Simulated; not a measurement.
Unnamed-code run on PtAs₂ (Pa-3, 12 atoms in the cell): self-consistent single point

Computed with PBEsol, PAW files made with PBE (plane waves; the unnamed code).

The input file:

Unnamed-code input:
```yaml
crystal:
  lattice:
    - [5.945523, 0.000000, 0.000000]
    - [0.000000, 5.945523, 0.000000]
    - [0.000000, 0.000000, 5.945523]
  atoms:
    - { symbol: As, position: [0.617000, 0.883000, 0.117000] }
    - { symbol: As, position: [0.117000, 0.617000, 0.883000] }
    - { symbol: As, position: [0.617000, 0.617000, 0.617000] }
    - { symbol: As, position: [0.383000, 0.383000, 0.383000] }
    - { symbol: As, position: [0.883000, 0.117000, 0.617000] }
    - { symbol: As, position: [0.883000, 0.383000, 0.117000] }
    - { symbol: As, position: [0.117000, 0.883000, 0.383000] }
    - { symbol: As, position: [0.383000, 0.117000, 0.883000] }
    - { symbol: Pt, position: [0.000000, 0.500000, 0.500000] }
    - { symbol: Pt, position: [0.500000, 0.000000, 0.500000] }
    - { symbol: Pt, position: [0.000000, 0.000000, 0.000000] }
    - { symbol: Pt, position: [0.500000, 0.500000, 0.000000] }
kpoints:
  mp_grid:
    grid: [5, 5, 5]
hamiltonian:
  xc: pbesol
  pseudopotentials:
    paw: { folder: ./paw }
    kind: paw
scf:
  occupations:
    method: gaussian
    width: 0.02
output:
  forces: true
  eigenvalues: true
  stress: true
```

Output, abridged:

```
WARN basis.ecutwfc = 420 eV, the default
WARN dft: RAYON_NUM_THREADS=1 ignored (pool sized by the plan → 1); use --threads N
Pseudopotentials: kind: paw
Pseudopotential: As, paw, valence charge 15
Pseudopotential: Pt, paw, valence charge 18
Crystal: 12 atoms, lattice volume = 210.170 Å³
Basis set: ecut = 420 eV, 4067 PW (Γ), exchange–correlation on 80×80×80 points (8 copies of the dense FFT grid, shifted against one another)
Bands: 116, of which v1, the nominal top of the filled ones, is band 96 counted from 1 (95 counted from 0)
Symmetry: 24 space group operations
Space group: Pa-3 (ITA 205), of the structure as read, at distance tolerance 5.9e-5 Å
k-points: 11 of 125
PAW frozen core: As, regenerated for the run's functional, and the local potential with it
PAW frozen core: Pt, regenerated for the run's functional, and the local potential with it
Initial density: superposition of atomic densities (chi_scale 0.1, normalization cell, long waves kept (reshape's long-wave potential 0.00 eV rms))
Initial wavefunctions: pseudopotential atomic-orbital guess
Eigensolver: davidson
Functional: x = pbesol(κ = 0.804, μ = 0.12345679012345678), c = pbesol(β = 0.046)
SCF iter   1: F=—  HF=-88057.295486 eV  |F-HF|=—  |Δ(HF+E_count)|=         —  Δρ=9.77e-2  dr2=2.47e1  ethr=3.10e-3  ⟨swp⟩=6.0  Hψ=4383  notcnv=0
all-band conjugate gradients solve this SCF's bands
preconditioner: auto → Resta (q_TF=auto, 2.687 Å⁻¹)
SCF iter   2: F=—  HF=-88053.322066 eV  |F-HF|=—  |Δ(HF+E_count)|=    3.97e0  Δρ=4.55e-2  dr2=5.15e0  ethr=3.10e-3  ⟨swp⟩=2.0  Hψ=1815  notcnv=0  defer=156
SCF iter   3: F=—  HF=-88052.350195 eV  |F-HF|=—  |Δ(HF+E_count)|=   9.72e-1  Δρ=6.88e-3  dr2=7.81e-2  ethr=2.68e-3  ⟨swp⟩=2.0  Hψ=1526  notcnv=0  defer=156
SCF iter   4: F=—  HF=-88052.339498 eV  |F-HF|=—  |Δ(HF+E_count)|=   1.07e-2  Δρ=1.04e-3  dr2=1.69e-3  ethr=4.07e-5  ⟨swp⟩=2.6  Hψ=2422  notcnv=0  defer=164
SCF iter   5: F=—  HF=-88052.335557 eV  |F-HF|=—  |Δ(HF+E_count)|=   3.94e-3  Δρ=5.62e-4  dr2=5.85e-4  ethr=8.78e-7  ⟨swp⟩=2.0  Hψ=2147  notcnv=0  defer=164
SCF iter   6: F=—  HF=-88052.335565 eV  |F-HF|=—  |Δ(HF+E_count)|=   7.86e-6  Δρ=1.40e-4  dr2=4.39e-5  ethr=3.05e-7  ⟨swp⟩=2.0  Hψ=1552  notcnv=0  defer=164
SCF iter   7: F=—  HF=-88052.335450 eV  |F-HF|=—  |Δ(HF+E_count)|=   1.16e-4  Δρ=2.91e-5  dr2=1.50e-6  ethr=2.29e-8  ⟨swp⟩=2.0  Hψ=1830  notcnv=0  defer=164
SCF iter   8: F=-88052.335450 eV  HF=-88052.335450 eV  |F-HF|=1.50e-9  |Δ(HF+E_count)|=   5.35e-7  Δρ=4.70e-6  dr2=4.03e-8  ethr=5.21e-11  ⟨swp⟩=11.1  Hψ=6371  notcnv=0
SCF 1 converged in 8 iterations: F = -88052.335450 eV  dr2 = 4.03e-8
SCF converged after 8 iterations
Free energy (F): -88052.335450 eV
Harris-Foulkes:  -88052.335450 eV  (|F-HF|=1.50e-9)
Internal energy: -88052.335450 eV  (E = F + TS)
E sigma→0 (E₀):  -88052.335450 eV
Fermi energy:    15.196265 eV
--- Per-component energies (eV) ---
  E_band       = -2495.463294
  E_kinetic    = 3173.975545
  E_local      = -21167.955663  (includes V_loc(G=0)·N_el)
  E_nonlocal   = -2305.238963
  E_hartree    = 10843.146696
  E_xc         = -1492.375221
  E_vxc        = -1685.032900  (∫ρ·V_xc dr)
  E_paw        = -53158.551338  (= ΣΔE_a)
  E_vpaw       = -2197.501766  (= ΣTr[D̂ρ^β])
  E_aug_tail   = 0.004425  (compensation charges beyond the density's cutoff)
  E_ewald      = -23954.220497
  E_core_change = 8.879567  (= ΣΔE_core)
  E_smearing   = -0.000000  (= −TS)
  E_closure    = -0.000000  (closes the sum)
  Σ components = -88052.335450   (vs F -88052.335450, Δ=0.00e0)
--- Forces (eV/Å), atoms counted from 1 ---
  atom   1  As     0.01223997    -0.01223997     0.01223997
  atom   2  As     0.01223997     0.01223997    -0.01223997
  atom   3  As     0.01223997     0.01223997     0.01223997
  atom   4  As    -0.01223997    -0.01223997    -0.01223997
  atom   5  As    -0.01223997     0.01223997     0.01223997
  atom   6  As    -0.01223997    -0.01223997     0.01223997
  atom   7  As     0.01223997    -0.01223997    -0.01223997
  atom   8  As    -0.01223997     0.01223997    -0.01223997
  atom   9  Pt     0.00000000    -0.00000000     0.00000000
  atom  10  Pt     0.00000000    -0.00000000     0.00000000
  atom  11  Pt     0.00000000    -0.00000000     0.00000000
  atom  12  Pt     0.00000000    -0.00000000    -0.00000000
  max |Σ_I F_I| component: 6.94e-18 eV/Å
--- Stress (GPa, compression-positive) ---
        2.835241      -0.000000       0.000000
       -0.000000       2.835241       0.000000
        0.000000       0.000000       2.835241
  P = ⅓ Tr σ = 2.8352 GPa (28.352 kbar)
  The stress holds the Pulay correction. Without it, at fixed plane waves, as pw.x and ABINIT print it: P = 2.7781 GPa
--- Band table (eV; the first three rows and the last of 11) ---
  k-point 0: bands = ["-84.3848", "-84.3848", "-84.3848", "-84.3848", "-38.5347", "-38.5347", "-38.5347", "-38.5336", "-38.5336", "-38.5332", "-38.5332", "-38.5332", "-38.3975", "-38.3973", "-38.3973", "-38.3973", "-20.8883", "-20.8883", "-20.8883", [...]
  k-point 1: bands = ["-84.3848", "-84.3848", "-84.3848", "-84.3848", "-38.5346", "-38.5346", "-38.5346", "-38.5337", "-38.5336", "-38.5333", "-38.5333", "-38.5332", "-38.3975", "-38.3973", "-38.3973", "-38.3973", "-20.8882", "-20.8881", "-20.8878", [...]
  k-point 2: bands = ["-84.3848", "-84.3848", "-84.3848", "-84.3848", "-38.5344", "-38.5344", "-38.5343", "-38.5340", "-38.5335", "-38.5335", "-38.5335", "-38.5333", "-38.3974", "-38.3974", "-38.3973", "-38.3973", "-20.8878", "-20.8878", "-20.8867", [...]
  k-point 10: bands = ["-84.3848", "-84.3848", "-84.3848", "-84.3848", "-38.5346", "-38.5345", "-38.5345", "-38.5345", "-38.5333", "-38.5333", "-38.5332", "-38.5332", "-38.3974", "-38.3973", "-38.3973", "-38.3973", "-20.8860", "-20.8860", [...]
```

The run converged in 8 iterations.

The starting cell has typed, rounded lattice constants, without a prior relaxation at this level. Its lattice was rescaled by a random factor within 2.5 % of one. Spin-orbit coupling is off. The unnamed code's pressure includes its estimate of the finite-basis (Pulay) stress. The band gap on this 5×5×5 mesh is not converged: another mesh or the band path of this cell gives a smaller one.
